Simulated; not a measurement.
## ZrC: response to strain

The parent structure is ZrC in the rock salt structure (space group Fm-3m, No. 225; relaxed with 0.1 eV smearing).

```
ZrC
1.0
    0.00000     2.35441     2.35441
    2.35441     0.00000     2.35441
    2.35441     2.35441     0.00000
Zr C
1 1
Direct
  0.00000   0.00000   0.00000
  0.50000   0.50000   0.50000
```

Cartesian axes are those of the cell as printed.

Strains are applied to the cell and any free atomic positions relax.

All numbers come from an electronic-structure code, PBE, PAW, cutoff 420 eV, without spin-orbit coupling.

Notes on the quantities. pressure: mean of the normal stresses, compression positive; energy relative to the base: free energy F.

```csv
case,pressure,energy relative to the base,volume per atom
base,0.0 GPa,0 meV/atom,13.05 Å³
uniaxial strain ε_zz = −3.00 %,7.6 GPa,+19 meV/atom,12.66 Å³
uniaxial strain ε_zz = −2.00 %,[?],[?],12.79 Å³
uniaxial strain ε_zz = −1.50 %,3.6 GPa,+4.5 meV/atom,12.86 Å³
uniaxial strain ε_zz = −0.50 %,1.1 GPa,+0.5 meV/atom,12.99 Å³
uniaxial strain ε_zz = +1.00 %,-2.1 GPa,+1.8 meV/atom,13.18 Å³
uniaxial strain ε_zz = +1.50 %,-3.1 GPa,+4.0 meV/atom,13.25 Å³
uniaxial strain ε_zz = +2.00 %,-4.1 GPa,+7.0 meV/atom,13.31 Å³
uniaxial strain ε_zz = +2.50 %,-5.0 GPa,+11 meV/atom,13.38 Å³
uniaxial strain ε_zz = +3.00 %,-5.8 GPa,+15 meV/atom,13.44 Å³
```

**Question.** Fill in the withheld entries from the trend.

**Answer.** 
- uniaxial strain ε_zz = −2.00 %, pressure: 4.9 GPa
- uniaxial strain ε_zz = −2.00 %, energy relative to the base: +8.1 meV/atom

No phonon test of stability was made. The final runs are not spin-polarised.
